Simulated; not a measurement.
Antifluorite Li₂Te, treated with r²SCAN+rVV10 (PAW).

Numerical settings: plane-wave cutoff 560 eV, 10×10×10 k mesh, Fermi–Dirac smearing 0.01 eV, scalar-relativistic PAW data made under PBE.

Cell (relaxed at this level):

Li2Te is taken in the cubic space group Fm-3m (No. 225), the anti-fluorite structure, Pearson symbol cF12. Cell: a = 6.4813 Å, b = 6.4813 Å, c = 6.4813 Å, α = 90.00°, β = 90.00°, γ = 90.00°. Li on 8c is surrounded by 4 Te at 2.806 Å (tetrahedral). Te on 4a is coordinated by 8 Li at 2.806 Å (cubic). (Neighbours: up to the widest gap in distance over summed covalent radii, below 1.35, at either atom; cation-cation and far metal-metal contacts left out.)
(The calculation used a cell of 3 atoms; values per cell refer to that cell.)

What does this level give for the bulk modulus, band gap, smallest direct gap on the k points sampled and pressure derivative B′ of the bulk modulus?


- bulk modulus: 27.7 GPa
- band gap: 2.86 eV
- smallest direct gap on the k points sampled: 3.82 eV
- pressure derivative B′ of the bulk modulus: 3.9

Spin–orbit coupling is not included; with these elements it can move the gap by several tenths of an eV or more.

Static lattice: no zero-point or thermal effects.

The result took roughly 70 core-seconds.
